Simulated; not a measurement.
HgTe: element substitutions

Take HgTe in the zinc blende structure (space group F-43m, No. 216; a = 6.5728 Å) as the base.

Each row replaces one element on all its sites; cell and atoms are relaxed.

Level of theory: r2SCAN, PAW, cutoff 500 eV, spin-orbit coupling left out.

Candidates:
(a) Te → Sb
(b) Hg → Pd
(c) Te → H

Before the change:

- Lattice parameter a: 12.421 bohr

Order them by lattice parameter a, highest first.

(a) Te → Sb (12.185 bohr), (b) Hg → Pd (11.332 bohr), (c) Te → H (9.373 bohr)

Swap products start from the parent's structure and symmetry; they can be hypothetical, and stability was not tested. No spin polarisation for HgSb (odd electron count), PdTe and HgH (odd electron count).
